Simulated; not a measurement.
## Response to strain in Cs2AgBiBr6

Base system: Cs₂AgBiBr₆ (space group Fm-3m, No. 225).

```
CELL_PARAMETERS angstrom
      0.00000     5.73845     5.73845
      5.73845     0.00000     5.73845
      5.73845     5.73845     0.00000
ATOMIC_POSITIONS crystal
  Cs 0.25000 0.25000 0.25000
  Cs 0.75000 0.75000 0.75000
  Ag 0.50000 0.50000 0.50000
  Bi 0.00000 0.00000 0.00000
  Br 0.74865 0.25135 0.25135
  Br 0.25135 0.74865 0.74865
  Br 0.25135 0.74865 0.25135
  Br 0.74865 0.25135 0.74865
  Br 0.25135 0.25135 0.74865
  Br 0.74865 0.74865 0.25135
```

Cartesian axes are those of the cell as printed.

Strains are applied to the cell and any free atomic positions relax; under biaxial strain the out-of-plane vector relaxes too.

Computed with PBE, no SOC, earlier PAW set.

Candidates:
(a) strain tensor (xx, yy, zz, yz, xz, xy) = (+1.88, +1.91, +0.97, +0.44, −1.18, −0.85) %
(b) strain tensor (xx, yy, zz, yz, xz, xy) = (+1.71, +0.72, −1.30, −0.90, −0.90, +0.93) %
(c) biaxial strain −0.96 %, plane normal [110], relaxed out of plane
(d) uniaxial strain ε_zz = −3.52 %
(e) uniaxial strain ε_yy = −0.57 %

For the base:

```
Property   Result
--------  -------
Band gap  1.33 eV
```

Task: Order them by band gap, highest first.

Result: (a) strain tensor (xx, yy, zz, yz, xz, xy) = (+1.88, +1.91, +0.97, +0.44, −1.18, −0.85) % (1.35 eV), (e) uniaxial strain ε_yy = −0.57 % (1.29 eV), (c) biaxial strain −0.96 %, plane normal [110], relaxed out of plane (1.26 eV), (b) strain tensor (xx, yy, zz, yz, xz, xy) = (+1.71, +0.72, −1.30, −0.90, −0.90, +0.93) % (1.24 eV), (d) uniaxial strain ε_zz = −3.52 % (1.13 eV)

Spin-orbit coupling, missing from the scalar runs, can matter with Bi. Whether these cells are dynamically stable was not tested.
